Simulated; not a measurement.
The reference is Fe in the bcc (W type) structure (space group Im-3m, No. 229; ferromagnetic).

```
Fe
1.0
   -1.39350     1.39350     1.39350
    1.39350    -1.39350     1.39350
    1.39350     1.39350    -1.39350
Fe
1
Direct
  0.00000   0.00000   0.00000
```

The values are results of PBEsol, no spin-orbit coupling, not measurements.

For the base:

```
Property                 Result
-------------------  ----------
Lattice parameter a  5.267 bohr
Largest site moment     2.12 μB
Band gap                   zero
```

It is then changed as follows: a hydrostatic pressure of 7.5 GPa.

**Question.** Estimate the effect on the lattice parameter a.

**Answer.** The lattice parameter a shrinks by 0.056 bohr to 5.211 bohr.

**Question.** Predict the new largest site moment.

**Answer.** The largest site moment decreases by 0.066 μB to 2.06 μB.

**Question.** How does this affect the band gap?

**Answer.** The band gap remains zero.

The magnetic state is the one reached from the starting moments; the real material's order can differ, and small cells can't hold many antiferromagnetic ones. Load acts through the strain it causes; cell and atoms are relaxed under it. Whether these cells are dynamically stable was not tested. No other phases were tried under pressure. The base started in Fmmm and relaxed to Im-3m at this level.
